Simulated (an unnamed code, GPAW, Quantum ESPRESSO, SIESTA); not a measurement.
# Code comparison for Cu₃Pd (P1, 4 atoms in the cell)

Self-consistent single point, at a second geometry (atoms moved at random). First geometry:

```
CELL_PARAMETERS angstrom
      3.68588     0.00000     0.00000
      0.00000     3.68588     0.00000
      0.00000     0.00000     3.68588
ATOMIC_POSITIONS crystal
  Cu 0.00000 0.50000 0.50000
  Cu 0.50000 0.00000 0.50000
  Cu 0.50000 0.50000 0.00000
  Pd 0.00000 0.00000 0.00000
```

Second geometry:
```yaml
crystal:
  lattice:
    - [3.68588, 0.00000, 0.00000]
    - [0.00000, 3.68588, 0.00000]
    - [0.00000, 0.00000, 3.68588]
  atoms:
    - { symbol: Cu, position: [0.99150, 0.51028, 0.49336] }
    - { symbol: Cu, position: [0.49147, 0.99915, 0.50663] }
    - { symbol: Cu, position: [0.51222, 0.49751, 0.01282] }
    - { symbol: Pd, position: [0.00480, 0.99306, 0.98718] }
```

Shared settings, as the unnamed code writes them: kpoints.mp_grid.grid = 9 9 9; scf.occupations.method = fermi_dirac; scf.occupations.width = 0.05 eV. Potentials and cutoffs stand in the table.

```tsv
code	model	ΔF from the first geometry (meV/atom)	pressure (GPa)	largest force (eV/Å)	cutoff
SIESTA	GGA PBEsol, numerical atomic orbitals DZP, PseudoDojo PBEsol standard norm-conserving potentials (rewritten from UPF to PSML)	11.3	-6.56	0.652	grid 300 Ry
GPAW	PBEsol, GPAW PAW datasets PBEsol (made by gpaw-setup)	12.1	-2.68	0.616	800 eV
unnamed code	PBEsol, PAW files made with PBE	11.8	-3.77	0.624	default
Quantum ESPRESSO	PBEsol, SSSP 1.1.2 precision (PBE) pseudopotentials	11.9	-6.24	0.626	75 Ry
```

Size of the force on each atom (eV/Å): Sizes of forces hide their directions.

```json
[
 {"code": "SIESTA", "Cu1": "0.418", "Cu2": "0.409", "Cu3": "0.332", "Pd4": "0.652"},
 {"code": "GPAW", "Cu1": "0.445", "Cu2": "0.398", "Cu3": "0.396", "Pd4": "0.616"},
 {"code": "unnamed code", "Cu1": "0.447", "Cu2": "0.400", "Cu3": "0.388", "Pd4": "0.624"},
 {"code": "Quantum ESPRESSO", "Cu1": "0.447", "Cu2": "0.403", "Cu3": "0.386", "Pd4": "0.626"}
]
```

On the unnamed code's run: spin polarisation is off.

The spread over the programs that give each value: ΔF from the first geometry within 0.8 meV/atom; pressure within 3.88 GPa; largest force within 0.036 eV/Å.

SIESTA uses small atom-centred bases, whose incompleteness enters pressures, forces and empty levels differently from a plane-wave cutoff. The unnamed code's pressure is given at a fixed set of plane waves, as the other plane-wave codes print theirs; with its correction for the finite basis it is -3.67 GPa. Quantum ESPRESSO's pressure has no such correction, and its norm-conserving potentials are hard for 75 Ry. An unconverged cutoff makes such pressures too negative, so part of the spread in pressure may come from the basis.

The starting cell comes from a database of computed structures (which also holds hypothetical and non-ambient phases and stackings), without a prior relaxation at this level. Its lattice was rescaled by a random factor within 2.5 % of one. For this run, on top of that: atoms moved at random.

Keys are those of the unnamed code.
